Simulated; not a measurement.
Take Mn3N2 (space group I4/mmm, No. 139; a = 2.794 Å, c = 11.850 Å; ferromagnetic; a cell from a computed database, its experimental status unchecked) as the base.

Method: PBEsol, without spin-orbit coupling.

Before the change:

Shortest interatomic distance: 1.857 Å
Largest site moment: 2.30 μB
c/a ratio: 4.241

Modification: P takes the place of N on all its sites; the structure is relaxed again.

Tabulated Pauling electronegativity and covalent radius: N 3.04, 0.71 Å; P 2.19, 1.07 Å.

Question: Estimate the effect on the shortest interatomic distance, largest site moment and c/a ratio.

Answer: The shortest interatomic distance rises by 0.3476 Å (1.857 Å → 2.204 Å); the largest site moment goes up by 0.66 μB, from 2.30 μB to 2.96 μB; the c/a ratio increases by 0.278, from 4.241 to 4.519.

The magnetic state is the one reached from the starting moments; the real material's order can differ, and small cells can't hold many antiferromagnetic ones. Whether these cells are dynamically stable was not tested. As relaxed here, Mn3P2 is a hypothetical phase, not in the database extracts checked.
